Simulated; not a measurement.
We look at the energy of the reaction between neutral defects in MgO (rock salt, Fm-3m). Reaction: cell B + Cd (hcp) → cell A + Ca (fcc). The sign is products less reactants.

Cell A: a supercell of 64 sites of MgO (rock salt, Fm-3m) with Cd on a Mg site (6 O at 2.24 Å); spin state with PBE: run without spin, k-point mesh 3×3×3.
```yaml
crystal:
  lattice:
    - [8.50715, 0.00000, 0.00000]
    - [0.00000, 8.50715, 0.00000]
    - [0.00000, 0.00000, 8.50715]
  atoms:
    - { symbol: Cd, position: [0.00000, 0.00000, 0.00000] }
    - { symbol: O, position: [0.26378, 0.00000, 0.00000] }
    - { symbol: Mg, position: [0.00000, 0.25224, 0.25224] }
    - { symbol: O, position: [0.24949, 0.24949, 0.24949] }
    - { symbol: Mg, position: [0.25224, 0.00000, 0.25224] }
    - { symbol: O, position: [0.00000, 0.00000, 0.26378] }
    - { symbol: Mg, position: [0.25224, 0.25224, 0.00000] }
    - { symbol: O, position: [0.00000, 0.26378, 0.00000] }
    - { symbol: Mg, position: [0.00000, 0.00000, 0.50000] }
    - { symbol: O, position: [0.25195, 0.00000, 0.50000] }
    - { symbol: Mg, position: [0.00000, 0.25224, 0.74776] }
    - { symbol: O, position: [0.24949, 0.24949, 0.75051] }
    - { symbol: Mg, position: [0.25224, 0.00000, 0.74776] }
    - { symbol: O, position: [0.00000, 0.00000, 0.73622] }
    - { symbol: Mg, position: [0.25000, 0.25000, 0.50000] }
    - { symbol: O, position: [0.00000, 0.25195, 0.50000] }
    - { symbol: Mg, position: [0.00000, 0.50000, 0.00000] }
    - { symbol: O, position: [0.25195, 0.50000, 0.00000] }
    - { symbol: Mg, position: [0.00000, 0.74776, 0.25224] }
    - { symbol: O, position: [0.24949, 0.75051, 0.24949] }
    - { symbol: Mg, position: [0.25000, 0.50000, 0.25000] }
    - { symbol: O, position: [0.00000, 0.50000, 0.25195] }
    - { symbol: Mg, position: [0.25224, 0.74776, 0.00000] }
    - { symbol: O, position: [0.00000, 0.73622, 0.00000] }
    - { symbol: Mg, position: [0.00000, 0.50000, 0.50000] }
    - { symbol: O, position: [0.25047, 0.50000, 0.50000] }
    - { symbol: Mg, position: [0.00000, 0.74776, 0.74776] }
    - { symbol: O, position: [0.24949, 0.75051, 0.75051] }
    - { symbol: Mg, position: [0.25000, 0.50000, 0.75000] }
    - { symbol: O, position: [0.00000, 0.50000, 0.74805] }
    - { symbol: Mg, position: [0.25000, 0.75000, 0.50000] }
    - { symbol: O, position: [0.00000, 0.74805, 0.50000] }
    - { symbol: Mg, position: [0.50000, 0.00000, 0.00000] }
    - { symbol: O, position: [0.73622, 0.00000, 0.00000] }
    - { symbol: Mg, position: [0.50000, 0.25000, 0.25000] }
    - { symbol: O, position: [0.75051, 0.24949, 0.24949] }
    - { symbol: Mg, position: [0.74776, 0.00000, 0.25224] }
    - { symbol: O, position: [0.50000, 0.00000, 0.25195] }
    - { symbol: Mg, position: [0.74776, 0.25224, 0.00000] }
    - { symbol: O, position: [0.50000, 0.25195, 0.00000] }
    - { symbol: Mg, position: [0.50000, 0.00000, 0.50000] }
    - { symbol: O, position: [0.74805, 0.00000, 0.50000] }
    - { symbol: Mg, position: [0.50000, 0.25000, 0.75000] }
    - { symbol: O, position: [0.75051, 0.24949, 0.75051] }
    - { symbol: Mg, position: [0.74776, 0.00000, 0.74776] }
    - { symbol: O, position: [0.50000, 0.00000, 0.74805] }
    - { symbol: Mg, position: [0.75000, 0.25000, 0.50000] }
    - { symbol: O, position: [0.50000, 0.25047, 0.50000] }
    - { symbol: Mg, position: [0.50000, 0.50000, 0.00000] }
    - { symbol: O, position: [0.74805, 0.50000, 0.00000] }
    - { symbol: Mg, position: [0.50000, 0.75000, 0.25000] }
    - { symbol: O, position: [0.75051, 0.75051, 0.24949] }
    - { symbol: Mg, position: [0.75000, 0.50000, 0.25000] }
    - { symbol: O, position: [0.50000, 0.50000, 0.25047] }
    - { symbol: Mg, position: [0.74776, 0.74776, 0.00000] }
    - { symbol: O, position: [0.50000, 0.74805, 0.00000] }
    - { symbol: Mg, position: [0.50000, 0.50000, 0.50000] }
    - { symbol: O, position: [0.74953, 0.50000, 0.50000] }
    - { symbol: Mg, position: [0.50000, 0.75000, 0.75000] }
    - { symbol: O, position: [0.75051, 0.75051, 0.75051] }
    - { symbol: Mg, position: [0.75000, 0.50000, 0.75000] }
    - { symbol: O, position: [0.50000, 0.50000, 0.74953] }
    - { symbol: Mg, position: [0.75000, 0.75000, 0.50000] }
    - { symbol: O, position: [0.50000, 0.74953, 0.50000] }
```

Cell B: a supercell of 64 sites of MgO (rock salt, Fm-3m) with Ca on a Mg site (6 O at 2.23 Å); spin state with PBE: run without spin, k-point mesh 3×3×3.
```xyz
64
Lattice="8.5071 0.0000 0.0000 0.0000 8.5071 0.0000 0.0000 0.0000 8.5071" Properties=species:S:1:pos:R:3 pbc="T T T"
Ca     0.0000     0.0000     0.0000
O      2.2307     0.0000     0.0000
Mg     0.0000     2.1508     2.1508
O      2.1237     2.1237     2.1237
Mg     2.1508     0.0000     2.1508
O      0.0000     0.0000     2.2307
Mg     2.1508     2.1508     0.0000
O      0.0000     2.2307     0.0000
Mg     0.0000     0.0000     4.2536
O      2.1448     0.0000     4.2536
Mg     0.0000     2.1508     6.3563
O      2.1237     2.1237     6.3834
Mg     2.1508     0.0000     6.3563
O      0.0000     0.0000     6.2765
Mg     2.1276     2.1276     4.2536
O      0.0000     2.1448     4.2536
Mg     0.0000     4.2536     0.0000
O      2.1448     4.2536     0.0000
Mg     0.0000     6.3563     2.1508
O      2.1237     6.3834     2.1237
Mg     2.1276     4.2536     2.1276
O      0.0000     4.2536     2.1448
Mg     2.1508     6.3563     0.0000
O      0.0000     6.2765     0.0000
Mg     0.0000     4.2536     4.2536
O      2.1309     4.2536     4.2536
Mg     0.0000     6.3563     6.3563
O      2.1237     6.3834     6.3834
Mg     2.1276     4.2536     6.3795
O      0.0000     4.2536     6.3623
Mg     2.1276     6.3795     4.2536
O      0.0000     6.3623     4.2536
Mg     4.2536     0.0000     0.0000
O      6.2765     0.0000     0.0000
Mg     4.2536     2.1276     2.1276
O      6.3834     2.1237     2.1237
Mg     6.3563     0.0000     2.1508
O      4.2536     0.0000     2.1448
Mg     6.3563     2.1508     0.0000
O      4.2536     2.1448     0.0000
Mg     4.2536     0.0000     4.2536
O      6.3623     0.0000     4.2536
Mg     4.2536     2.1276     6.3795
O      6.3834     2.1237     6.3834
Mg     6.3563     0.0000     6.3563
O      4.2536     0.0000     6.3623
Mg     6.3795     2.1276     4.2536
O      4.2536     2.1309     4.2536
Mg     4.2536     4.2536     0.0000
O      6.3623     4.2536     0.0000
Mg     4.2536     6.3795     2.1276
O      6.3834     6.3834     2.1237
Mg     6.3795     4.2536     2.1276
O      4.2536     4.2536     2.1309
Mg     6.3563     6.3563     0.0000
O      4.2536     6.3623     0.0000
Mg     4.2536     4.2536     4.2536
O      6.3762     4.2536     4.2536
Mg     4.2536     6.3795     6.3795
O      6.3834     6.3834     6.3834
Mg     6.3795     4.2536     6.3795
O      4.2536     4.2536     6.3762
Mg     6.3795     6.3795     4.2536
O      4.2536     6.3762     4.2536
```

Reference: Ca (fcc, Fm-3m), 1 atom in the cell, k-point mesh 18×18×18 on the run's own vectors. Conventional cell: a = b = c = 5.526 Å, α = β = γ = 90.00°.

Reference: Cd (hcp, P6₃/mmc), 2 atoms in the cell, k-point mesh 24×24×10 on the run's own vectors. Conventional cell: a = b = 3.0232 Å, c = 5.7927 Å, α = β = 90.00°, γ = 120.00°.

Computed with an electronic-structure code (plane waves, PAW), the program's default PAW set, cutoff 420 eV. The structures are at rest with PBE, within the held lattices; other levels are single points on them. HSE06 runs on coarser k-point meshes, mended by the PBE difference between the two meshes. Some cells are metallic or hold partly filled levels, where a hybrid on a coarse mesh is less sure. Neutral cells; Fermi-Dirac smearing of at most 0.10 eV in the solids, energies taken to zero width. The lattices are those relaxed with PBE, so at other levels the solids can be strained, which adds to the spread. Larger cells are relaxed from a start prepared with the learned potential CHGNet, on a coarser mesh till forces fall under 0.03 eV/Å, which some starts already meet. A dispersion term (D3(BJ), or D4 for r2SCAN) was computed beside these levels and is taken off wherever the name lacks it. No zero-point or thermal terms. Cells are local rest points, mostly with their start's symmetry. Values are for these cell sizes. Cell A has symmetry Pm-3m and got no random move, so less symmetric positions, which may lie lower, weren't tried. Cell B has symmetry Pm-3m and got no random move, so less symmetric positions, which may lie lower, weren't tried.

**Question.** Predict the value from PBE.

**Answer.** 3.77 eV, for cell B + Cd (hcp) → cell A + Ca (fcc).

**Question.** How does the value move with the functional?

**Answer.** 
```tsv
Functional	value (eV)	less PBE
HSE06	3.79	0.02
```

The levels span only 0.02 eV, too little to tell them apart.

The program is an electronic-structure code.
